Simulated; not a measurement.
Start from CaO in the zinc blende structure (space group F-43m, No. 216; a = 5.2437 Å; a hypothetical phase, not in the database extracts checked).

(Cell as relaxed with PBE.)

Levels (PAW): PBE (420 eV, spin-orbit coupling left out); r2SCAN (500 eV, spin-orbit coupling left out).

Each level relaxes its own structure.

```
quantity                         PBE  r2SCAN
-------------------  ---------------  ------
volume per atom             18.02 Å³       ?
lattice parameter a          5.244 Å       ?
band gap                     3.27 eV       ?
gap character        indirect, W → Γ       ?
electron mass                0.43 mₑ       ?
```

Question: What does r2SCAN give?

Answer: 
- volume per atom, r2SCAN: 17.71 Å³
- lattice parameter a, r2SCAN: 5.213 Å
- band gap, r2SCAN: 3.76 eV
- gap character, r2SCAN: indirect, W → Γ
- electron mass, r2SCAN: 0.43 mₑ

PBE's volume per atom lies 0.316 Å³ above r2SCAN's (1.8 %); PBE's lattice parameter a lies 0.031 Å above r2SCAN's (0.6 %); PBE's band gap lies 0.49 eV below r2SCAN's; the two agree on the gap character and electron mass. Neither level is exact; r2SCAN is the comparison here, not a measurement.

Masses are band curvatures over ±0.01 Å⁻¹ around the edge. Whether these cells are dynamically stable was not tested.
